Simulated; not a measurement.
Start from CaO in the rock salt structure (space group Fm-3m, No. 225; a = 4.767 Å). Axes: x, y, z lie along the cube axes.

Computed with an electronic-structure code, PBEsol, PAW, cutoff 420 eV, without spin-orbit coupling.

Base values:

| Item | Value |
|---|---|
| Band gap | 3.54 eV |
| Pressure | 0.00 GPa |
| Electron mass | 1.4 mₑ along k, 0.42 mₑ across (at X) |
| Valence-band top at Γ | 0.00, 0.00, 0.00 eV |

Perturbation: a pure shear with ε_xy = ε_yx = 0.0057, atoms relaxed at fixed cell.

Task: Estimate the effect on the band gap, pressure, electron mass, energy relative to the base and valence-band top at Γ.

Result: The band gap shrinks by 0.02 eV (3.54 eV → 3.52 eV); the pressure (mean of the normal stresses, compression positive) remains 0.00 GPa; the electron mass stays 1.4 mₑ along k, 0.42 mₑ across (at X); the energy increases by 0.4 meV/atom; the valence-band top at Γ (three highest levels, from the VBM) changes from 0.00, 0.00, 0.00 eV to 0.00, -0.02, -0.04 eV.

The cells carry an imposed strain or load. Effective masses come from finite differences of ±0.01 Å⁻¹. Along k means along the line from Γ to the band edge. No phonon test of stability was made.
